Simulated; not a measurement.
**BeSe: uniaxial strain ε_yy = +4.02 %**

Start from BeSe in the zinc blende structure (space group F-43m, No. 216; a = 5.1778 Å). Axes: x, y, z lie along the cube axes.

Perturbation: uniaxial strain ε_yy = +4.02 %, all other strain components held at zero; the atoms relax in the strained cell.

The values are results of PBE, PAW, 420 eV (scalar-relativistic without spin-orbit coupling), not measurements. Settings: 11×11×11 k-points, 0.05 eV Fermi–Dirac smearing.

The space group goes from F-43m (No. 216) to I-4m2 (No. 119) and the shortest interatomic distance increases by 0.030 Å, from 2.242 Å to 2.272 Å. The energy rises by 11 meV/atom and the pressure (mean of the normal stresses, compression positive) goes from zero to -2.75 GPa. The band gap decreases by 0.075 eV (2.67 eV → 2.60 eV) and the gap character amounts to indirect, Γ → X. The smallest direct gap drops by 0.36 eV (4.22 eV → 3.86 eV) and the electron mass becomes 0.90 mₑ along k, 0.28 mₑ across (at X) (base: 0.90 mₑ along k, 0.27 mₑ across (at X)). The valence-band top at Γ (three highest levels, from the VBM) goes from 0.00, 0.00, 0.00 eV to 0.00, 0.00, -0.22 eV and the valley order (the lowest conduction-band minima on the path, energy above the VBM, named in the base's zone) changes from X along ⟨100⟩ 2.67 eV; Γ 4.22 eV to X along [001] 2.60 eV; X along [010] 2.85 eV; Γ 3.86 eV; L along [1-1-1] 4.00 eV. The stress (xx, yy, zz, yz, xz, xy; compression positive) comes out as (-1.68, -4.89, -1.68, 0.00, 0.00, 0.00) GPa.

Final structure:

```yaml
crystal:
  lattice:
    - [0.00000, 2.69296, 2.58889]
    - [2.58889, 0.00000, 2.58889]
    - [2.58889, 2.69296, 0.00000]
  atoms:
    - { symbol: Se, position: [0.75000, 0.75000, 0.75000] }
    - { symbol: Be, position: [0.00000, 0.00000, 0.00000] }
```

Masses are band curvatures over ±0.01 Å⁻¹ around the edge. Along k means along the line from Γ to the band edge. Whether these cells are dynamically stable was not tested. Labels are those of the standard path for the cell's own space group.
